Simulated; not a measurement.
**YN: pressure 3 GPa**

Start from YN in the rock salt structure (space group Fm-3m, No. 225; a = 4.856 Å).

Perturbation: cell and atoms relaxed at a pressure of 3 GPa.

Level of theory: PBEsol, without spin-orbit coupling. Γ-centred 12×12×12 mesh, Fermi–Dirac width 0.05 eV.

The density rises by 0.10 g/cm³, from 5.97 g/cm³ to 6.07 g/cm³ and the lattice parameter a drops by 0.027 Å, from 4.856 Å to 4.829 Å. The shortest interatomic distance falls by 0.014 Å to 2.414 Å and the enthalpy H = E + PV relative to the base's energy amounts to +0.27 eV/atom. The indirect band gap (Γ to X) narrows from 0.08 eV to 0.045 eV.

Final structure:

```
CELL_PARAMETERS angstrom
      0.00000     2.41443     2.41443
      2.41443     0.00000     2.41443
      2.41443     2.41443     0.00000
ATOMIC_POSITIONS crystal
  Y  0.50000 0.50000 0.50000
  N  0.00000 0.00000 0.00000
```

Cost of the whole job for the changed cell (relaxation, final SCF and bands): roughly 16 core-seconds.

Load acts through the strain it causes; cell and atoms are relaxed under it. Whether these cells are dynamically stable was not tested. The base started in Pnma and relaxed to Fm-3m at this level. All final runs are without spin polarisation. So small a gap of YN can be the functional's error rather than a property of the material.
